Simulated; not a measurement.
# SrO with two functionals, Sr → Ba

Base system: SrO in the rock salt structure (space group Fm-3m, No. 225; a = 5.195 Å).

(Cell as relaxed with PBE.)

Levels (PAW): PBE (420 eV, no spin-orbit coupling); PBEsol (420 eV, no spin-orbit coupling).

Each level relaxes its own structure.

```json
[
 {"base": "volume per atom", "PBE": "17.52 Å³", "PBEsol": "16.80 Å³"},
 {"base": "lattice parameter a", "PBE": "5.195 Å", "PBEsol": "5.122 Å"},
 {"base": "band gap", "PBE": "3.33 eV", "PBEsol": "3.20 eV"}
]
```

Now apply this change: every Sr is replaced by Ba, then cell and atoms are relaxed.

```json
[
 {"quantity": "shift of the gap caused by the change", "PBE": "-1.22 eV", "PBEsol": "-1.36 eV"},
 {"quantity": "volume per atom", "PBE": "21.64 Å³", "PBEsol": "20.68 Å³"},
 {"quantity": "band gap", "PBE": "2.10 eV", "PBEsol": "1.84 eV"}
]
```

PBE's shift of the gap caused by the change lies 0.133 eV above PBEsol's; PBE's volume per atom lies 0.96 Å³ above PBEsol's (4.7 %); PBE's band gap lies 0.26 eV above PBEsol's. Neither level is exact; PBEsol is the comparison here, not a measurement.

No phonon test of stability was made.
